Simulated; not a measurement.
# InSb, point defects

The parent structure is a 24-atom supercell of InSb in the zinc blende structure (space group F-43m, No. 216) at its relaxed geometry.

```yaml
crystal:
  lattice:
    - [0.00000, 6.63461, 6.63461]
    - [6.63461, -6.63461, 6.63461]
    - [6.63461, 6.63461, 0.00000]
  atoms:
    - { symbol: Sb, position: [0.50000, 0.25000, 0.50000] }
    - { symbol: Sb, position: [0.50000, 0.25000, 0.00000] }
    - { symbol: Sb, position: [0.66667, 0.58333, 0.66667] }
    - { symbol: Sb, position: [0.66667, 0.58333, 0.16667] }
    - { symbol: Sb, position: [0.83333, 0.91667, 0.83333] }
    - { symbol: Sb, position: [0.83333, 0.91667, 0.33333] }
    - { symbol: Sb, position: [0.00000, 0.25000, 0.50000] }
    - { symbol: Sb, position: [0.00000, 0.25000, 0.00000] }
    - { symbol: Sb, position: [0.16667, 0.58333, 0.66667] }
    - { symbol: Sb, position: [0.16667, 0.58333, 0.16667] }
    - { symbol: Sb, position: [0.33333, 0.91667, 0.83333] }
    - { symbol: Sb, position: [0.33333, 0.91667, 0.33333] }
    - { symbol: In, position: [0.00000, 0.00000, 0.00000] }
    - { symbol: In, position: [0.00000, 0.00000, 0.50000] }
    - { symbol: In, position: [0.16667, 0.33333, 0.16667] }
    - { symbol: In, position: [0.16667, 0.33333, 0.66667] }
    - { symbol: In, position: [0.33333, 0.66667, 0.33333] }
    - { symbol: In, position: [0.33333, 0.66667, 0.83333] }
    - { symbol: In, position: [0.50000, 0.00000, 0.00000] }
    - { symbol: In, position: [0.50000, 0.00000, 0.50000] }
    - { symbol: In, position: [0.66667, 0.33333, 0.16667] }
    - { symbol: In, position: [0.66667, 0.33333, 0.66667] }
    - { symbol: In, position: [0.83333, 0.66667, 0.33333] }
    - { symbol: In, position: [0.83333, 0.66667, 0.83333] }
```

One neutral defect a cell, atoms relaxed at fixed cell.

Computed with an electronic-structure code, PBE, PAW, cutoff 420 eV, no spin-orbit coupling.

| case | pressure | largest displacement of a host atom from its site in the perfect cell |
|---|---|---|
| perfect supercell | 0.0 GPa | – |
| Sb interstitial (started 2.87 Å from the nearest host atom), symmetric start | 2.1 GPa | 0.36 Å |
| In vacancy | (withheld) | (withheld) |
| I on a Sb site, symmetric start | 1.4 GPa | 0.43 Å |

Question: Some entries are withheld; estimate them.

Answer: 
- In vacancy, pressure: -1.5 GPa
- In vacancy, largest displacement of a host atom from its site in the perfect cell: 0.41 Å

In so small a cell the defect repeats every few ångströms: this is an ordered compound, not a dilute defect. Defects with a symmetric start kept the site's symmetry and may sit on a saddle; the others started slightly shaken. All final runs are without spin polarisation.
